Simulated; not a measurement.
Worked example: self-consistent single point of HgTe (C2, 6 atoms in the cell) in the unnamed code.

Method of the run: LDA (PW92), default PAW files made with PBE (plane waves; the unnamed code).

The change in words: lattice scaled by 0.98; kpoints.mp_grid.grid: 5 5 2 → 8 8 3. Reference geometry:
```xyz
6
Lattice="4.6489 0.0000 0.0000 -2.3245 4.0261 0.0000 0.0000 0.0000 10.3768" Properties=species:S:1:pos:R:3 pbc="T T T"
Hg     1.6000     2.7712     0.0000
Hg     1.4990     0.0000     6.9179
Hg    -0.7245     1.2549     3.4589
Te     1.1941     2.0683     5.1884
Te     2.2607     0.0000     1.7295
Te    -1.1303     1.9578     8.6473
```

Reference input (self-consistent single point, DFT, LDA (PW92), plane waves, default PAW files made with PBE): basis.ecutwfc = 420 eV; kpoints.mp_grid.grid = 5 5 2; hamiltonian.xc = lda; hamiltonian.pseudopotentials = {kind: paw} (the program's default PAW files); scf.occupations.method = fermi_dirac; scf.occupations.width = 0.02 eV. This run's input differs from it in these lines:

Unnamed-code input:
```diff
@@ -3,12 +3,12 @@
   lattice:
-    - [4.64894100, 0.00000000, 0.00000000]
-    - [-2.32447100, 4.02610100, 0.00000000]
-    - [0.00000000, 0.00000000, 10.37677600]
+    - [4.55596200, 0.00000000, 0.00000000]
+    - [-2.27798200, 3.94557900, 0.00000000]
+    - [0.00000000, 0.00000000, 10.16924000]
   atoms:
-    - { symbol: Hg, position_ang: [1.59997919, 2.77124584, 0.00000000] }
-    - { symbol: Hg, position_ang: [1.49898129, 0.00000000, 6.91785413] }
-    - { symbol: Hg, position_ang: [-0.72449112, 1.25485516, 3.45892187] }
-    - { symbol: Te, position_ang: [1.19412673, 2.06828861, 5.18838800] }
-    - { symbol: Te, position_ang: [2.26068703, 0.00000000, 1.72946613] }
-    - { symbol: Te, position_ang: [-1.13034376, 1.95781239, 8.64730987] }
+    - { symbol: Hg, position_ang: [1.56797919, 2.71582094, 0.00000000] }
+    - { symbol: Hg, position_ang: [1.46900161, 0.00000000, 6.77949672] }
+    - { symbol: Hg, position_ang: [-0.71000143, 1.22975806, 3.38974328] }
+    - { symbol: Te, position_ang: [1.17024389, 2.02692284, 5.08462000] }
+    - { symbol: Te, position_ang: [2.21547320, 0.00000000, 1.69487672] }
+    - { symbol: Te, position_ang: [-1.10773709, 1.91865616, 8.47436328] }
 basis:
@@ -16,3 +16,3 @@
 kpoints:
-  mp_grid: { grid: [5, 5, 2] }
+  mp_grid: { grid: [8, 8, 3] }
 hamiltonian:
```

The program printed (abridged):

```
SCF iter   1: F=—  HF=-61049.344813 eV  |F-HF|=—  |Δ(HF+E_count)|=         —  Δρ=4.30e-3  dr2=1.55e-2  ethr=1.77e-3  ⟨swp⟩=6.7  Hψ=14627  notcnv=0  defer=29
all-band conjugate gradients solve this SCF's bands
preconditioner: auto → Resta (q_TF=auto, 2.499 Å⁻¹)
SCF iter   2: F=—  HF=-61049.340447 eV  |F-HF|=—  |Δ(HF+E_count)|=   4.37e-3  Δρ=2.18e-3  dr2=4.01e-3  ethr=1.43e-5  ⟨swp⟩=2.9  Hψ=7459  notcnv=0  defer=298
   [... lines left out ...]
SCF iter   4: F=—  HF=-61049.339718 eV  |F-HF|=—  |Δ(HF+E_count)|=   1.63e-5  Δρ=1.07e-4  dr2=3.36e-5  ethr=3.46e-7  ⟨swp⟩=2.0  Hψ=5307  notcnv=0  defer=298
SCF iter   5: F=—  HF=-61049.339922 eV  |F-HF|=—  |Δ(HF+E_count)|=   2.04e-4  Δρ=4.16e-5  dr2=3.20e-6  ethr=3.11e-8  ⟨swp⟩=2.0  Hψ=4875  notcnv=0  defer=298
SCF iter   6: F=—  HF=-61049.339923 eV  |F-HF|=—  |Δ(HF+E_count)|=   4.13e-7  Δρ=8.67e-6  dr2=1.57e-7  ethr=2.96e-9  ⟨swp⟩=2.2  Hψ=5251  notcnv=0  defer=298
SCF iter   7: F=-61049.339923 eV  HF=-61049.339923 eV  |F-HF|=1.60e-10  |Δ(HF+E_count)|=   2.09e-8  Δρ=2.10e-6  dr2=1.17e-8  ethr=9.26e-11  ⟨swp⟩=10.2  Hψ=17083  notcnv=0
SCF 1 converged in 7 iterations: F = -61049.339923 eV  dr2 = 1.17e-8
Free energy (F): -61049.339923 eV
Internal energy: -61049.339923 eV  (E = F + TS)
E sigma→0 (E₀):  -61049.339923 eV
Fermi energy:    10.139371 eV
--- Forces (eV/Å), atoms counted from 1 ---
  atom   1  Hg    -0.04675416    -0.08218359    -0.00332137
  atom   2  Hg     0.07224999     0.00000001    -0.00000000
  atom   3  Hg    -0.04675418     0.08218358     0.00332137
  atom   4  Te     0.19502696     0.31630082     0.00593345
  atom   5  Te    -0.36879594    -0.00000005    -0.00000000
  atom   6  Te     0.19502704    -0.31630077    -0.00593345
--- Stress (GPa, compression-positive) ---
       -0.289390       0.000000      -0.000000
        0.000000      -0.359690       0.001913
       -0.000000       0.001913      -0.055972
  P = ⅓ Tr σ = -0.2350 GPa (-2.350 kbar)
  The stress holds the Pulay correction. Without it, at fixed plane waves, as pw.x and ABINIT print it: P = -0.2698 GPa
```

The run converged in 7 iterations. Against the reference run the free energy falls by 22.6 meV/atom, the pressure goes from -2.85 to -0.24 GPa, the largest force goes from 0.076 to 0.372 eV/Å and the gap on the mesh goes from 0.590 to 0.637 eV.

The cell is a slightly distorted trigonal form of HgTe, not the zincblende phase stable at ambient conditions, which is a semimetal; the gaps belong to this form only. Their change mixes the smaller lattice with the denser mesh. The starting cell comes from a database of computed structures (which also holds hypothetical and non-ambient phases and stackings), without a prior relaxation at this level. Its lattice was rescaled by up to half a per cent. One atom was moved a little off its site on purpose. For this run, on top of that: lattice scaled by 0.98. Spin-orbit coupling is off. The unnamed code's pressure includes its estimate of the finite-basis (Pulay) stress.
